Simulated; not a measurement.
Start of a relaxation of (PbSe)6/(KCl)6 rock salt (001) superlattice on KCl:

```yaml
crystal:
  lattice:
    - [4.51134, 0.00000, 0.00000]
    - [0.00000, 4.51134, 0.00000]
    - [0.00000, 0.00000, 37.41300]
  atoms:
    - { symbol: Pb, position: [0.00000, 0.00000, 0.00000] }
    - { symbol: Se, position: [0.50000, 0.50000, 0.00000] }
    - { symbol: Pb, position: [0.50000, 0.50000, 0.08140] }
    - { symbol: Se, position: [0.00000, 0.00000, 0.08140] }
    - { symbol: Pb, position: [0.00000, 0.00000, 0.16280] }
    - { symbol: Se, position: [0.50000, 0.50000, 0.16280] }
    - { symbol: Pb, position: [0.50000, 0.50000, 0.24421] }
    - { symbol: Se, position: [0.00000, 0.00000, 0.24421] }
    - { symbol: Pb, position: [0.00000, 0.00000, 0.32561] }
    - { symbol: Se, position: [0.50000, 0.50000, 0.32561] }
    - { symbol: Pb, position: [0.50000, 0.50000, 0.40701] }
    - { symbol: Se, position: [0.00000, 0.00000, 0.40701] }
    - { symbol: K, position: [0.00000, 0.00000, 0.49034] }
    - { symbol: Cl, position: [0.50000, 0.50000, 0.49034] }
    - { symbol: K, position: [0.50000, 0.50000, 0.57561] }
    - { symbol: Cl, position: [0.00000, 0.00000, 0.57561] }
    - { symbol: K, position: [0.00000, 0.00000, 0.66087] }
    - { symbol: Cl, position: [0.50000, 0.50000, 0.66087] }
    - { symbol: K, position: [0.50000, 0.50000, 0.74614] }
    - { symbol: Cl, position: [0.00000, 0.00000, 0.74614] }
    - { symbol: K, position: [0.00000, 0.00000, 0.83140] }
    - { symbol: Cl, position: [0.50000, 0.50000, 0.83140] }
    - { symbol: K, position: [0.50000, 0.50000, 0.91667] }
    - { symbol: Cl, position: [0.00000, 0.00000, 0.91667] }
```

Method: PBE (plane waves to 420 eV, PAW). No spin–orbit coupling. Its k-point mesh 7×7×1, Fermi–Dirac width 0.01 eV.

Held fixed: cell quantities a, b, angles; free forces relaxed under 0.02 eV/Å.

Problem. What does it relax into, and how much energy is released?

Solution. The energy falls by 0.138 eV, and the end has space group P4/nmm, which the start had and the run cannot lower.

```yaml
crystal:
  lattice:
    - [4.51134, 0.00000, 0.00000]
    - [0.00000, 4.51134, 0.00000]
    - [0.00000, 0.00000, 38.02212]
  atoms:
    - { symbol: Pb, position: [0.00000, 0.00000, 0.00198] }
    - { symbol: Se, position: [0.50000, 0.50000, 0.00114] }
    - { symbol: Pb, position: [0.50000, 0.50000, 0.07859] }
    - { symbol: Se, position: [0.00000, 0.00000, 0.07928] }
    - { symbol: Pb, position: [0.00000, 0.00000, 0.16453] }
    - { symbol: Se, position: [0.50000, 0.50000, 0.16385] }
    - { symbol: Pb, position: [0.50000, 0.50000, 0.24248] }
    - { symbol: Se, position: [0.00000, 0.00000, 0.24316] }
    - { symbol: Pb, position: [0.00000, 0.00000, 0.32842] }
    - { symbol: Se, position: [0.50000, 0.50000, 0.32773] }
    - { symbol: Pb, position: [0.50000, 0.50000, 0.40503] }
    - { symbol: Se, position: [0.00000, 0.00000, 0.40587] }
    - { symbol: K, position: [0.00000, 0.00000, 0.49383] }
    - { symbol: Cl, position: [0.50000, 0.50000, 0.49312] }
    - { symbol: K, position: [0.50000, 0.50000, 0.57749] }
    - { symbol: Cl, position: [0.00000, 0.00000, 0.57767] }
    - { symbol: K, position: [0.00000, 0.00000, 0.66155] }
    - { symbol: Cl, position: [0.50000, 0.50000, 0.66149] }
    - { symbol: K, position: [0.50000, 0.50000, 0.74546] }
    - { symbol: Cl, position: [0.00000, 0.00000, 0.74552] }
    - { symbol: K, position: [0.00000, 0.00000, 0.82952] }
    - { symbol: Cl, position: [0.50000, 0.50000, 0.82934] }
    - { symbol: K, position: [0.50000, 0.50000, 0.91318] }
    - { symbol: Cl, position: [0.00000, 0.00000, 0.91389] }
```
